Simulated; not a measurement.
Cu_Ag in fcc Ag (start: the Ag site; 32-site cell, 6×6×6 shifted sampling), host crystal and elements as references (Δμ(Ag) = 0.00 eV, Δμ(Cu) = 0.00 eV; Cu taken from its element, since no compound that bounds it was computed at this level; only phases computed here count, gases as isolated molecules at 0 K). Method: PBE, PAW (plane waves to 420 eV). In charge state 0 (not spin-polarised) the formation energy is 0.37 eV. The crystal has 5.60 × 10^22 Ag sites per cm³. Reference phases: fcc Cu, fcc Ag. The relaxation kept the symmetry of the site.

Problem. Estimate the equilibrium concentration at 1100 K in the dilute limit, leaving out vibrational entropy and degeneracy.

Solution. kT = 0.0948 eV; c = N exp(−E_f / kT) = 5.60 × 10^22 × exp(−3.9) ≈ 1 × 10^21 cm^-3. An error of 0.2 eV in E_f moves this by a factor of 8.
